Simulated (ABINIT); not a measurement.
**ABINIT run on Pb (Fm-3m, 1 atom in the cell): self-consistent single point**

Level of theory: PBE, norm-conserving pseudopotentials (PseudoDojo nc-sr-05 PBE standard) (plane waves; ABINIT).

Input as run:

```
# Pb, PseudoDojo nc-sr-05 PBE standard
pp_dirpath "./"
pseudos "Pb.upf"
acell 3*1.0
rprim
         0.0000000000    4.6630409420    4.6630409420
         4.6630409420    0.0000000000    4.6630409420
         4.6630409420    4.6630409420    0.0000000000
natom 1
ntypat 1
znucl 82
typat 1
xcart    0.0000000000    0.0000000000    0.0000000000
ecut 62 Ry
occopt 7
tsmear 0.1 eV
nband 12
kptopt 1
ngkpt 8 8 8
nshiftk 1
shiftk 0 0 0
nstep 100
toldfe 1.0e-09
prtwf 0
prtden 0
```

Log, with long lists cut:

```
 Symmetries : space group Fm -3 m (#225); Bravais cF (face-center cubic)

 -outvars: echo values of preprocessed input variables --------
            acell      1.0000000000E+00  1.0000000000E+00  1.0000000000E+00 Bohr
             ecut      3.10000000E+01 Hartree
              ixc     -101130
         kptrlatt        8    0    0      0    8    0      0    0    8
          kptrlen      5.27562859E+01
            natom           1
            nband          12
            ngfft          36      36      36
             nkpt          29
            nstep         100
             nsym          48
           ntypat           1
           occopt           7
            rprim      0.0000000000E+00  4.6630409420E+00  4.6630409420E+00
                       4.6630409420E+00  0.0000000000E+00  4.6630409420E+00
                       4.6630409420E+00  4.6630409420E+00  0.0000000000E+00
          spgroup         225
           toldfe      1.00000000E-09 Hartree
           tsmear      3.67493254E-03 Hartree
            typat      1
            znucl       82.00000

== DATASET  1 ==================================================================

 Real(R)+Recip(G) space primitive vectors, cartesian coordinates (Bohr,Bohr^-1):
 R(1)=  0.0000000  4.6630409  4.6630409  G(1)= -0.1072262  0.1072262  0.1072262
 R(2)=  4.6630409  0.0000000  4.6630409  G(2)=  0.1072262 -0.1072262  0.1072262
 R(3)=  4.6630409  4.6630409  0.0000000  G(3)=  0.1072262  0.1072262 -0.1072262
 Unit cell volume ucvol=  2.0278587E+02 bohr^3
 Angles (23,13,12)=  6.00000000E+01  6.00000000E+01  6.00000000E+01 degrees

 getcut: wavevector=  0.0000  0.0000  0.0000  ngfft=  36  36  36
         ecut(hartree)=     31.000   => boxcut(ratio)=   2.17807

12 -101130 3 -1 1692                          pspcod,pspxc,lmax,lloc,mmax
     nproj     3     2     2     1

   5.13254537E+02                                ecore*ucvol(ha*bohr**3)

_setup2: Arith. and geom. avg. npw (full set) are    1671.830    1671.814

--- !BeginCycle
solver: {iscf: 7, nstep: 100, nline: 4, wfoptalg: 0, }
tolerances: {toldfe: 1.00E-09, }
...

     iter   Etot(hartree)      deltaE(h)  residm     vres2
 ETOT  1  -69.819186933045    -6.982E+01 3.372E-01 7.115E-01
 ETOT  2  -69.884944978135    -6.576E-02 3.143E-03 4.674E-01
 ETOT  3  -69.884999182178    -5.420E-05 2.434E-03 8.838E-03
 ETOT  4  -69.884999456593    -2.744E-07 1.805E-03 1.008E-02
 ETOT  5  -69.885000716932    -1.260E-06 1.278E-03 5.703E-05
 ETOT  6  -69.885000721747    -4.815E-09 9.356E-04 2.935E-06
 ETOT  7  -69.885000722125    -3.782E-10 4.523E-04 4.973E-08
 ETOT  8  -69.885000722135    -1.029E-11 3.041E-04 4.379E-10

 At SCF step    8, etot is converged :
  for the second time, diff in etot=  1.029E-11 < toldfe=  1.000E-09

 Cartesian components of stress tensor (hartree/bohr^3)
  sigma(1 1)= -1.00915111E-04  sigma(3 2)=  0.00000000E+00
  sigma(2 2)= -1.00915111E-04  sigma(3 1)=  0.00000000E+00
  sigma(3 3)= -1.00915111E-04  sigma(2 1)=  0.00000000E+00

 ----iterations are completed or convergence reached----

 reduced coordinates (array xred) for    1 atoms
       0.000000000000      0.000000000000      0.000000000000
 cartesian forces (eV/Angstrom) at end:
    1     -0.00000000000000    -0.00000000000000    -0.00000000000000
 frms,max,avg= 0.0000000E+00 0.0000000E+00   0.000E+00  0.000E+00  0.000E+00 e/A
 length scales=  1.000000000000  1.000000000000  1.000000000000 bohr
              =  0.529177208590  0.529177208590  0.529177208590 angstroms
 Fermi (or HOMO) energy (hartree) =   0.24292   Average Vxc (hartree)=  -0.38758
 Eigenvalues (hartree) for nkpt=  29  k points:
 kpt#   1, nband= 12, wtk=  0.00195, kpt=  0.0000  0.0000  0.0000 (reduced coord)
  -0.38381   -0.38381   -0.38381   -0.37856   -0.37856   -0.18993    0.51891    0.51891
   0.51891    0.60333    0.66505    0.70564
      occupation numbers for kpt#   1
   2.00000    2.00000    2.00000    2.00000    2.00000    2.00000    0.00000    0.00000
   0.00000    0.00000    0.00000    0.00000
 prteigrs : prtvol=0 or 1, do not print more k-points.

--- !EnergyTerms
comment             : Components of total free energy in Hartree
kinetic             :  3.45119437044310E+01
hartree             :  1.24737117011796E+01
xc                  : -1.95216456475176E+01
Ewald energy        : -4.81784836174353E+01
psp_core            :  2.53101730960883E+00
local_psp           : -4.14858883657511E+01
non_local_psp       : -1.02156167163668E+01
internal            : -6.98849616318513E+01
'-kT*entropy'       : -3.90902840548779E-05
total_energy        : -6.98850007221354E+01
total_energy_eV     : -1.90166758070640E+03
band_energy         : -3.57960833232762E+00
...

-Cartesian components of stress tensor (GPa)         [Pressure=  2.9690E+00 GPa]
- sigma(1 1)= -2.96902456E+00  sigma(3 2)=  0.00000000E+00
- sigma(2 2)= -2.96902456E+00  sigma(3 1)=  0.00000000E+00
- sigma(3 3)= -2.96902456E+00  sigma(2 1)=  0.00000000E+00

 Calculation completed.
```

The run converged in 8 iterations.

The starting cell has typed, rounded lattice constants, without a prior relaxation at this level. Its lattice was rescaled by up to half a per cent.
